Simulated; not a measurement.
The parent structure is TaS$_{2}$ in the CdI2 type structure (space group P-3m1, No. 164; a = 3.366 Å, c = 5.954 Å; layered, stacked along the Cartesian z axis).

Method: plane-wave PAW DFT at the r2SCAN+rVV10 level (unnamed code 500 eV), spin-orbit coupling left out.

For the base:

```
Property               Value
-------------------  -------
Lattice parameter a  3.366 Å
c/a ratio              1.769
```

The change: a hydrostatic pressure of 7 GPa.

**Question.** What does the calculation give for the lattice parameter a after the change?

**Answer.** The lattice parameter a falls by 0.071 Å (3.366 Å → 3.295 Å).

**Question.** Estimate the effect on the c/a ratio.

**Answer.** The c/a ratio shrinks by 0.084, from 1.769 to 1.685.

Load acts through the strain it causes; cell and atoms are relaxed under it. Stability against distortions was not tested. No other phases were tried under pressure. The final runs are not spin-polarised. An odd electron count without spin: TaS2.
